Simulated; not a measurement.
Start of a relaxation of (InP)7/(MgS)7 wurtzite (11-20) superlattice on MgS (InP and MgS held in this type, which need not be the stable form):

```
CELL_PARAMETERS angstrom
      7.02254     0.00000     0.00000
      0.00000     6.49278     0.00000
      0.00000     0.00000    29.48963
ATOMIC_POSITIONS crystal
  In 0.00000 0.00000 0.00000
  P  0.00000 0.37600 0.00000
  In 0.66667 0.50000 0.00000
  P  0.66667 0.87600 0.00000
  In 0.50000 0.00000 0.07411
  P  0.50000 0.37600 0.07411
  In 0.16667 0.50000 0.07411
  P  0.16667 0.87600 0.07411
  In 0.00000 0.00000 0.14823
  P  0.00000 0.37600 0.14823
  In 0.66667 0.50000 0.14823
  P  0.66667 0.87600 0.14823
  In 0.50000 0.00000 0.22234
  P  0.50000 0.37600 0.22234
  In 0.16667 0.50000 0.22234
  P  0.16667 0.87600 0.22234
  In 0.00000 0.00000 0.29645
  P  0.00000 0.37600 0.29645
  In 0.66667 0.50000 0.29645
  P  0.66667 0.87600 0.29645
  In 0.50000 0.00000 0.37056
  P  0.50000 0.37600 0.37056
  In 0.16667 0.50000 0.37056
  P  0.16667 0.87600 0.37056
  In 0.00000 0.00000 0.44468
  P  0.00000 0.37600 0.44468
  In 0.66667 0.50000 0.44468
  P  0.66667 0.87600 0.44468
  Mg 0.50000 0.00000 0.51611
  S  0.50000 0.37600 0.51611
  Mg 0.16667 0.50000 0.51611
  S  0.16667 0.87600 0.51611
  Mg 0.00000 0.00000 0.58485
  S  0.00000 0.37600 0.58485
  Mg 0.66667 0.50000 0.58485
  S  0.66667 0.87600 0.58485
  Mg 0.50000 0.00000 0.65359
  S  0.50000 0.37600 0.65359
  Mg 0.16667 0.50000 0.65359
  S  0.16667 0.87600 0.65359
  Mg 0.00000 0.00000 0.72234
  S  0.00000 0.37600 0.72234
  Mg 0.66667 0.50000 0.72234
  S  0.66667 0.87600 0.72234
  Mg 0.50000 0.00000 0.79108
  S  0.50000 0.37600 0.79108
  Mg 0.16667 0.50000 0.79108
  S  0.16667 0.87600 0.79108
  Mg 0.00000 0.00000 0.85983
  S  0.00000 0.37600 0.85983
  Mg 0.66667 0.50000 0.85983
  S  0.66667 0.87600 0.85983
  Mg 0.50000 0.00000 0.92857
  S  0.50000 0.37600 0.92857
  Mg 0.16667 0.50000 0.92857
  S  0.16667 0.87600 0.92857
```

Method: PBE (plane waves to 420 eV, PAW). No spin–orbit coupling. Its k-point mesh 4×4×1, Fermi–Dirac width 0.01 eV.

Held fixed: cell quantities a, b, angles; free forces relaxed under 0.02 eV/Å.

### Question
What does it relax into, and how much energy is released?

### Answer
The energy falls by 0.834 eV, and the end has space group Pmc2_1, which the start had and the run cannot lower.

```
CELL_PARAMETERS angstrom
      7.02254     0.00000     0.00000
      0.00000     6.49278     0.00000
      0.00000     0.00000    29.59195
ATOMIC_POSITIONS crystal
  In 0.99091 0.99474 0.00292
  P  0.01761 0.37980 0.99865
  In 0.67576 0.49474 0.00292
  P  0.64906 0.87980 0.99865
  In 0.50264 0.98311 0.07396
  P  0.50944 0.37136 0.07451
  In 0.16403 0.48311 0.07396
  P  0.15723 0.87136 0.07451
  In 0.99790 0.98486 0.14826
  P  0.01273 0.37197 0.14848
  In 0.66877 0.48486 0.14826
  P  0.65394 0.87197 0.14848
  In 0.49709 0.98522 0.22234
  P  0.51331 0.37213 0.22234
  In 0.16957 0.48522 0.22234
  P  0.15336 0.87213 0.22234
  In 0.99790 0.98486 0.29642
  P  0.01273 0.37197 0.29620
  In 0.66877 0.48486 0.29642
  P  0.65394 0.87197 0.29620
  In 0.50264 0.98311 0.37072
  P  0.50944 0.37136 0.37016
  In 0.16403 0.48311 0.37072
  P  0.15723 0.87136 0.37016
  In 0.99091 0.99474 0.44176
  P  0.01761 0.37980 0.44603
  In 0.67576 0.49474 0.44176
  P  0.64906 0.87980 0.44603
  Mg 0.49333 0.00432 0.51733
  S  0.50601 0.38320 0.51671
  Mg 0.17334 0.50432 0.51733
  S  0.16065 0.88320 0.51671
  Mg 0.99523 0.00602 0.58526
  S  0.00347 0.38575 0.58560
  Mg 0.67144 0.50602 0.58526
  S  0.66320 0.88575 0.58560
  Mg 0.49825 0.00573 0.65401
  S  0.50174 0.38660 0.65361
  Mg 0.16842 0.50573 0.65401
  S  0.16493 0.88660 0.65361
  Mg 0.99906 0.00538 0.72234
  S  0.00103 0.38634 0.72234
  Mg 0.66761 0.50538 0.72234
  S  0.66563 0.88634 0.72234
  Mg 0.49825 0.00573 0.79066
  S  0.50174 0.38660 0.79107
  Mg 0.16842 0.50573 0.79066
  S  0.16493 0.88660 0.79107
  Mg 0.99523 0.00602 0.85942
  S  0.00347 0.38575 0.85907
  Mg 0.67144 0.50602 0.85942
  S  0.66320 0.88575 0.85907
  Mg 0.49333 0.00432 0.92734
  S  0.50601 0.38320 0.92796
  Mg 0.17334 0.50432 0.92734
  S  0.16065 0.88320 0.92796
```
